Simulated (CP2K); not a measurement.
Input and output of a self-consistent single point for a (110) slab of AlN (cut from a parent of space group no. 216; 8 atoms in the cell) (CP2K).

Level of theory: PBEsol, GPW, DZVP-MOLOPT-SR-GTH basis, GTH-PBE potentials (GTH_POTENTIALS) run with CP2K 2026.2.

The change in words: vacuum of 6 angstrom (first run: 14 Å); SURFACE_DIPOLE_CORRECTION: default → T. Reference geometry:
```
CELL_PARAMETERS angstrom
      4.40190     0.00000     0.00000
      0.00000     3.11261     0.00000
      0.00000     0.00000    18.66889
ATOMIC_POSITIONS crystal
  Al 0.00000 0.75000 0.45832
  Al 0.50000 0.25000 0.37495
  Al 0.00000 0.75000 0.62504
  Al 0.50000 0.25000 0.54168
  N  0.25000 0.75000 0.37495
  N  0.75000 0.25000 0.45832
  N  0.25000 0.75000 0.54168
  N  0.75000 0.25000 0.62504
```

Reference input (self-consistent single point, DFT PBEsol, GPW, DZVP-MOLOPT-SR-GTH basis, GTH-PBE potentials (GTH_POTENTIALS)): CUTOFF = 400 Ry; REL_CUTOFF = 50 Ry; SMEAR/METHOD = FERMI_DIRAC; ELECTRONIC_TEMPERATURE = 580.23 K; KPOINTS/SCHEME = MONKHORST-PACK 3 4 1; GAMMA_CENTERED = T; XC_FUNCTIONAL = PBE:PBESOL; Al/BASIS_SET = DZVP-MOLOPT-SR-GTH-q3; Al/POTENTIAL = GTH-PBE-q3; N/BASIS_SET = DZVP-MOLOPT-SR-GTH-q5; N/POTENTIAL = GTH-PBE-q5; METHOD = GPW. This run's input differs from it in these lines:

```diff
@@ -11,2 +11,4 @@
     POTENTIAL_FILE_NAME GTH_POTENTIALS
+    SURFACE_DIPOLE_CORRECTION T
+    SURF_DIP_DIR Z
     &QS
@@ -69,3 +71,3 @@
       B 0.00000000 3.11261300 0.00000000
-      C 0.00000000 0.00000000 18.66889200
+      C 0.00000000 0.00000000 10.66890300
       PERIODIC XYZ
@@ -74,10 +76,10 @@
       SCALED
-      Al       0.00000000     0.75000000     0.45831800
-      Al       0.50000000     0.25000000     0.37495500
-      Al       0.00000000     0.75000000     0.62504500
-      Al       0.50000000     0.25000000     0.54168200
-      N        0.25000000     0.75000000     0.37495500
-      N        0.75000000     0.25000000     0.45831800
-      N        0.25000000     0.75000000     0.54168200
-      N        0.75000000     0.25000000     0.62504500
+      Al       0.00000000     0.75000000     0.42706300
+      Al       0.50000000     0.25000000     0.28119100
+      Al       0.00000000     0.75000000     0.71880900
+      Al       0.50000000     0.25000000     0.57293700
+      N        0.25000000     0.75000000     0.28119100
+      N        0.75000000     0.25000000     0.42706300
+      N        0.25000000     0.75000000     0.57293700
+      N        0.75000000     0.25000000     0.71880900
     &END COORD
```

Output, abridged:

```
 SCF WAVEFUNCTION OPTIMIZATION

  Step     Update method      Time    Convergence         Total energy    Change

 *******************************************************************************
 *   ___                                                                       *
 *  /   \                                                                      *
 * [ABORT]                                                                     *
 *  \___/       Dipole correction needs more vacuum space above the surface    *
 *    |                                                                        *
   [... lines left out ...]
 * / \                                                    surface_dipole.F:207 *
 *******************************************************************************

 ===== Routine Calling Stack =====

            9 calc_dipsurf_potential
            8 qs_ks_build_kohn_sham_matrix
            7 rebuild_ks_matrix
            6 qs_ks_update_qs_env
            5 scf_env_do_scf_inner_loop
            4 scf_env_do_scf
            3 qs_energies
            2 qs_forces
            1 CP2K
Abort(1) on node 0 (rank 0 in comm 0): application called MPI_Abort(MPI_COMM_WORLD, 1) - process 0
```

The program stopped with an error. 

The starting cell has typed, rounded lattice constants, without a prior relaxation at this level. The slab is cut from that crystal, and its faces are unrelaxed. Its lattice was rescaled by up to half a per cent. Values carry the incompleteness of an atom-centred basis. The potentials were made for another functional than the one used.
